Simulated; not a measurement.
GaP under load (space group Imm2), r2SCAN with spin-orbit coupling, rigid bands run with an electronic-structure code. Condition of this run: uniaxial stress along [110] of -4.2 GPa (compression positive) (the target of the relaxation). Band gap 1.45 eV, N_c = 2.18e19 cm⁻³ and N_v = 7.97e18 cm⁻³ at 300 K, conductivity masses along x (a = (0.05, 2.76, 2.68) Å; b = (2.76, 0.05, 2.68) Å; c = (2.81, 2.81, 0.00) Å) of 0.254 mₑ (electrons) and 0.454 mₑ (holes). Take k_BT = 0.02585 eV.

Q: What thermal injection velocity √(2k_BT/πm) limits a ballistic channel along the direction named?

A: 1.07e7 cm/s for electrons and 7.98e6 cm/s for holes, a ratio of √(m_h/m_e) = 1.34, for dilute carriers.

Q: A film of it is 8 nm thick, with its normal along the direction named. Estimate the confinement energies in an infinite well.

A: ħ²π²/(2m t²) = 0.376 eV·nm²/(m/mₑ × t²) gives 23.1 meV for electrons and 12.9 meV for holes, so the gap would widen to about 1.49 eV. Finite barriers and nonparabolic bands lower this, and with several valleys or bands the heaviest mass along the normal sets the lowest level, not this average.

Q: What built-in voltage has an abrupt junction with N_A = 1e17 and N_D = 1e17 cm⁻³, all dopants ionised?

A: V_bi = E_g/e − (k_BT/e) ln(N_c N_v/(N_A N_D)) = 1.45 − 0.02585 × 9.76 = 1.20 V, for the computed gap.

Rigid bands with the computed gap; masses take one relaxation time for all states. Geometry: cell and atoms relaxed with PBEsol.
